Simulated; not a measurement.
Unnamed-code run on YGa (Cmcm, 4 atoms in the cell): self-consistent single point.

Level of theory: LDA (PW92) with spin-orbit coupling, PAW files made with PBE (plane waves; the unnamed code).

```yaml
crystal:
  lattice:
    - [2.19303, -5.49162, 0.00000]
    - [2.19303, 5.49162, 0.00000]
    - [0.00000, 0.00000, 4.11452]
  atoms:
    - { symbol: Y, position: [0.86093, 0.13907, 0.75000] }
    - { symbol: Y, position: [0.13907, 0.86093, 0.25000] }
    - { symbol: Ga, position: [0.57424, 0.42576, 0.75000] }
    - { symbol: Ga, position: [0.42576, 0.57424, 0.25000] }
```

Reference input (self-consistent single point, DFT, LDA (PW92), plane waves, PAW files made with PBE): basis.ecutwfc = 420 eV; kpoints.mp_grid.grid = 6 6 6; hamiltonian.xc = lda; hamiltonian.pseudopotentials = {kind: paw} (an earlier, softer set of the program's PAW files); scf.occupations.method = fermi_dirac; scf.occupations.width = 0.1 eV. This run's input differs from it in these lines:

Unnamed-code input:
```diff
@@ -19,3 +19,6 @@
     paw: { folder: ./paw }
-    kind: paw
+    kind: paw_fr
+magnetization:
+  noncollinear: true
+  spin_orbit: true
 scf:
```

Output (repeated stretches shortened):

```
SCF iter   1: F=—  HF=-14909.786186 eV  |F-HF|=—  |Δ(HF+E_count)|=         —  Δρ=3.61e-2  dr2=1.32e0  dr2_m=0.00e0 (ungated)  ethr=3.10e-3  |M|=0.00e0 ∫|m|=0.00e0 μB  |m|>n=0.0e0 m-floor=0.0e0 τ_xc=0.0e0  β_m=0.30  ⟨swp⟩=5.4  Hψ=7305  notcnv=0  defer=2
all-band conjugate gradients solve this SCF's bands
preconditioner: auto → Kerker (q_TF=auto, 2.418 Å⁻¹)
spin=Noncollinear: Kerker preconditioning applied to the charge; magnetization (m_x, m_y, m_z) channels mix plain (no charge-response kernel on spin).
   [... lines left out ...]
SCF iter   8: F=—  HF=-14909.354901 eV  |F-HF|=—  |Δ(HF+E_count)|=   3.41e-8  Δρ=8.67e-6  dr2=1.08e-7  dr2_m=0.00e0 (ungated)  ethr=2.91e-9  |M|=0.00e0 ∫|m|=0.00e0 μB  |m|>n=0.0e0 m-floor=0.0e0 τ_xc=0.0e0  β_m=0.99  ⟨swp⟩=2.0  Hψ=1780  notcnv=0  defer=26
SCF iter   9: F=-14909.354901 eV  HF=-14909.354901 eV  |F-HF|=1.49e-10  |Δ(HF+E_count)|=   1.44e-8  Δρ=1.73e-6  dr2=2.26e-9  dr2_m=0.00e0 (ungated)  ethr=2.08e-10  |M|=0.00e0 ∫|m|=0.00e0 μB  |m|>n=0.0e0 m-floor=0.0e0 τ_xc=0.0e0  ⟨swp⟩=6.9  Hψ=5196  notcnv=0
SCF 1 converged in 9 iterations: F = -14909.354901 eV  dr2 = 2.26e-9
Magnetization: |M| = 0.0000 μB,  M = (+0.0000, +0.0000, +0.0000) μB
Absolute magnetization: 0.0000 μB (∫|m|)
  site 0: m = (+0.0000, +0.0000, +0.0000) μB, |m| = 0.0000 μB  (R = 1.27 Å)
  site 1: m = (+0.0000, +0.0000, +0.0000) μB, |m| = 0.0000 μB  (R = 1.27 Å)
  site 2: m = (+0.0000, +0.0000, +0.0000) μB, |m| = 0.0000 μB  (R = 1.08 Å)
  site 3: m = (+0.0000, +0.0000, +0.0000) μB, |m| = 0.0000 μB  (R = 1.08 Å)
Free energy (F): -14909.354901 eV
Internal energy: -14909.235429 eV  (E = F + TS)
E sigma→0 (E₀):  -14909.295165 eV
Entropy (-TS):   -0.119472 eV (-29.868 meV/atom)
Fermi energy:    9.320558 eV
--- Forces (eV/Å), atoms counted from 1 ---
  atom   1  Y      0.00000000    -0.08908968     0.00000000
  atom   2  Y      0.00000000     0.08908968     0.00000000
   [... lines left out ...]
  atom   4  Ga     0.00000000     0.03879328     0.00000000
--- Stress (GPa, compression-positive) ---
       -6.610822       0.000000       0.000000
        0.000000      -6.212473       0.000000
        0.000000       0.000000      -6.691664
  P = ⅓ Tr σ = -6.5050 GPa (-65.050 kbar)
  The stress holds the Pulay correction. Without it, at fixed plane waves, as pw.x and ABINIT print it: P = -6.5200 GPa
```

The run converged in 9 iterations. Against the reference run the pressure hardly changes (-6.49 to -6.50 GPa) and the largest force stays at 0.089 eV/Å.

The starting cell comes from a database of computed structures (which also holds hypothetical and non-ambient phases and stackings), without a prior relaxation at this level. Its lattice was rescaled by a random factor within 2.5 % of one. With a pressure of about -7 GPa the cell is away from its equilibrium volume at this level. The unnamed code's pressure includes its estimate of the finite-basis (Pulay) stress.

Cost on one core of a shared machine: roughly 90 s.
